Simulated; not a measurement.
**RhSi, response to strain**

Take RhSi (space group P2_13, No. 198; a = 4.718 Å; a cell from a computed database, its experimental status unchecked) as the base. Axes: x, y, z lie along the cube axes.

Strains are applied to the cell and any free atomic positions relax; under biaxial strain the out-of-plane vector relaxes too.

Levels (PAW, earlier PAW set): PBE (420 eV, spin-orbit coupling left out); PBEsol (420 eV, scalar-relativistic without spin-orbit coupling).

The base cell above is that of PBE; each level relaxes its own structures.

Notes on the quantities. pressure: mean of the normal stresses, compression positive.

```json
[
 {"case": "biaxial strain +0.78 %, plane normal [001], relaxed out of plane", "pressure, PBE": "-1.5 GPa", "pressure, PBEsol": "-1.8 GPa"},
 {"case": "biaxial strain +2.10 %, plane normal [001], relaxed out of plane", "pressure, PBE": "-3.8 GPa", "pressure, PBEsol": "[?]"},
 {"case": "biaxial strain −3.29 %, plane normal [110], relaxed out of plane", "pressure, PBE": "8.5 GPa", "pressure, PBEsol": "9.4 GPa"},
 {"case": "isotropic strain −0.92 %", "pressure, PBE": "6.7 GPa", "pressure, PBEsol": "[?]"},
 {"case": "uniaxial strain ε_xx = −1.15 %", "pressure, PBE": "2.7 GPa", "pressure, PBEsol": "3.0 GPa"},
 {"case": "uniaxial strain ε_xx = +2.61 %", "pressure, PBE": "-5.1 GPa", "pressure, PBEsol": "-5.7 GPa"},
 {"case": "uniaxial strain ε_zz = +4.79 %", "pressure, PBE": "-6.0 GPa", "pressure, PBEsol": "[?]"},
 {"case": "tensor shear ε_yz = −3.90 %", "pressure, PBE": "1.0 GPa", "pressure, PBEsol": "[?]"}
]
```

### Question
Some entries are withheld; estimate them.

### Answer

- biaxial strain +2.10 %, plane normal [001], relaxed out of plane, pressure, PBEsol: -4.4 GPa
- isotropic strain −0.92 %, pressure, PBEsol: 7.3 GPa
- uniaxial strain ε_zz = +4.79 %, pressure, PBEsol: -9.2 GPa
- tensor shear ε_yz = −3.90 %, pressure, PBEsol: 1.0 GPa

The two levels differ by at most about 3.2 GPa. They put the cases in the same order.

Without a gap, meshes like the base's 10×10×10 leave anisotropic stresses uncertain by several tenths of a GPa, and small strain energies with them. Stability against distortions was not tested. All final runs are without spin polarisation.
